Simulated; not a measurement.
NbAs (Pm-3m), PBEsol, DFPT electron-phonon coupling, linearised Boltzmann equation run with an electronic-structure code. Phonon-limited resistivity 23.0 μΩ·cm at 300 K, 30.9 μΩ·cm at 400 K, current-weighted mean free path 6.2 nm, Drude plasma energy 5.04 eV.

**Question.** What Drude relaxation time do resistivity and plasma energy imply?

**Answer.** ω_p = 7.66e15 s⁻¹, so τ = 1/(ε₀ ω_p² ρ) = 8.38 fs, a damping ħ/τ of 78.6 meV.

**Question.** What temperature coefficient of resistance follows, and how does it compare with 1/T?

**Answer.** (ρ₄₀₀ − ρ₃₀₀)/(100 K × ρ₃₀₀) = 3.43×10⁻³ K⁻¹, against 1/T = 3.33×10⁻³ K⁻¹ for a resistivity proportional to T. Impurities would add a constant and lower it.

**Question.** Estimate the resistivity of a 80 nm square wire with diffuse walls from ρ ≈ ρ₀(1 + 3ℓ/4d).

**Answer.** 1 + 0.75 × 6.2/80 = 1.06, so ρ ≈ 24.3 μΩ·cm and a line 1 μm long has 38.0 Ω. The formula is the free-electron limit for d well above ℓ; grain boundaries add to it.

A metal at this level (no band gap). Only scattering by harmonic phonons is included (no impurities, grain boundaries, electron-electron scattering or thermal expansion). Spin-orbit coupling is left out. The squared frequency of the phonon mode least converged on the k mesh is uncertain by about 17 %. Halving the electron mesh (28x28x28) moves the resistivity by up to 3 % at 300 K, the mean free path by up to 7 %. Smearing 0.20 eV; phonons on a 4x4x4 q mesh, which this run doesn't test.

Computed structure with no diffraction record at hand here (it may be known, metastable or hypothetical): NbAs (Pm-3m).
